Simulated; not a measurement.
**Pressure series in ZnGeP2**

Start from ZnGeP₂ in the chalcopyrite structure (space group I-42d, No. 122).

```cif
data_Ge4P8Zn4
_chemical_formula_sum 'Zn4 Ge4 P8'
_space_group_name_H-M_alt 'I-42d'
_space_group_IT_number 122
_space_group_name_Hall 'I -4 2bw'
_cell_length_a 5.49989
_cell_length_b 5.49989
_cell_length_c 10.84474
_cell_angle_alpha 90.000
_cell_angle_beta 90.000
_cell_angle_gamma 90.000
loop_
_atom_site_label
_atom_site_type_symbol
_atom_site_symmetry_multiplicity
_atom_site_Wyckoff_symbol
_atom_site_fract_x
_atom_site_fract_y
_atom_site_fract_z
_atom_site_occupancy
Zn1 Zn 4 a 0.00000 0.00000 0.00000 1
Ge1 Ge 4 b 0.00000 0.00000 0.50000 1
P1 P 8 d 0.25338 0.25000 0.12500 1
```
(The calculation used a cell of 8 atoms; values per cell refer to that cell.)

Cell and atoms are relaxed at each pressure.

All numbers come from PBE, PAW, 420 eV (no SOC).

| P (GPa) | V (Å³/atom) |
|---|---|
| -1.99 | 21.097 |
| -0.99 | 20.786 |
| 2.11 | 19.964 |
| 4.50 | 19.433 |
| 9.00 | 18.606 |
| 15.00 | 17.732 |
| 22.50 | 16.874 |
| 29.98 | 16.184 |

A third-order Birch–Murnaghan fit to these points gives V₀ = 20.50 Å³/atom, B₀ = 75 GPa and B₀′ = 4.4. At pressure 30 GPa the volume is 78.9 % of V₀.

Load acts through the strain it causes; cell and atoms are relaxed under it. Stability against distortions was not tested. No other phases were tried under pressure.
